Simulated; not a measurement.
# A computed series for ZnCu2SnS4: response to strain

Base system: ZnCu2SnS4 (space group I-4, No. 82).

```
CELL_PARAMETERS angstrom
     -2.65874     2.65874     5.32154
      2.65874    -2.65874     5.32154
      2.65874     2.65874    -5.32154
ATOMIC_POSITIONS crystal
  Cu 0.00000 0.00000 0.00000
  Cu 0.75000 0.25000 0.50000
  Zn 0.25000 0.75000 0.50000
  Sn 0.50000 0.50000 0.00000
  S  0.36981 0.90003 0.00920
  S  0.09997 0.10917 0.46979
  S  0.89083 0.36062 0.99080
  S  0.63938 0.63019 0.53021
```

Cartesian axes are those of the cell as printed.

Strains are applied to the cell and any free atomic positions relax; under biaxial strain the out-of-plane vector relaxes too.

Calculations: LDA, PAW, 420 eV (no SOC).

Notes on the quantities. in-plane stress: mean in-plane stress (compression positive); energy relative to the base: free energy F.

```tsv
variant	band gap	out-of-plane strain	in-plane stress	energy relative to the base
base	0.14 eV	–	–	0 meV/atom
biaxial strain −3.00 %, plane normal [001], relaxed out of plane	0.15 eV	+3.85 %	+3.0 GPa	+10 meV/atom
biaxial strain −2.25 %, plane normal [001], relaxed out of plane	0.16 eV	+2.88 %	+2.2 GPa	+5.8 meV/atom
biaxial strain −1.50 %, plane normal [001], relaxed out of plane	0.17 eV	+1.92 %	+1.5 GPa	+2.5 meV/atom
biaxial strain −0.75 %, plane normal [001], relaxed out of plane	0.18 eV	+0.96 %	+0.7 GPa	+0.6 meV/atom
```

Whether these cells are dynamically stable was not tested. All final runs are without spin polarisation. The zero or small gap of ZnCu2SnS4 can change with the level of theory.
